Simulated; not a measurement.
Take PbF2 in the fluorite structure (space group Fm-3m, No. 225; a = 6.001 Å) as the base. Axes: x, y, z lie along the cube axes.

Calculations: PBE (plane waves to 420 eV, PAW, no spin-orbit coupling).

Now apply this change: uniaxial strain ε_zz = +2.00 %, all other strain components held at zero; the atoms relax in the strained cell.

Task: Predict the stress tensor and what it implies for the stiffness.

Result: Stress of the strained cell less that of the base (GPa, compression positive):
```
  -0.91    0.00    0.00
   0.00   -0.91    0.00
   0.00    0.00   -1.98
```

Then −Δσ_ii/ε with ε = 0.0200 gives secant stiffness values (nonlinear terms included at this strain): C33 ≈ 99 GPa, C13 ≈ 45 GPa and C23 ≈ 45 GPa.

Stability against distortions was not tested.

The program is a code for electronic structure.
